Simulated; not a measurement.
**MgS, response to strain**

Base system: MgS in the rock salt structure (space group Fm-3m, No. 225).

```xyz
2
Lattice="0.0000 2.6148 2.6148 2.6148 0.0000 2.6148 2.6148 2.6148 0.0000" Properties=species:S:1:pos:R:3 pbc="T T T"
S      0.0000     0.0000     0.0000
Mg     2.6148     2.6148     2.6148
```

Cartesian axes are those of the cell as printed.

Strains are applied to the cell and any free atomic positions relax; under biaxial strain the out-of-plane vector relaxes too; under stress the whole cell relaxes.

Levels (PAW): PBE (420 eV, no SOC); PBEsol (420 eV, without spin-orbit coupling).

The base cell above is that of PBE; each level relaxes its own structures.

Notes on the quantities. energy relative to the base: free energy F.

| case | energy relative to the base, PBE | energy relative to the base, PBEsol |
|---|---|---|
| biaxial strain +0.99 %, plane normal [110], relaxed out of plane | +1.7 meV/atom | +1.8 meV/atom |
| isotropic strain −1.89 % | +14 meV/atom | +14 meV/atom |
| isotropic strain +1.06 % | +4.0 meV/atom | +4.1 meV/atom |
| strain tensor (xx, yy, zz, yz, xz, xy) = (+1.63, +1.73, +1.46, −0.68, +0.41, −0.89) % | +11 meV/atom | +11 meV/atom |
| uniaxial stress, 2 GPa compression along x | +1.7 meV/atom | +1.5 meV/atom |

The two levels differ by at most about 0.4 meV/atom. Near ties aside, they put the cases in the same order.

A biaxial case was relaxed in a doubled cell and then solved in the primitive one. Stability under load was not tested beyond the relaxation.
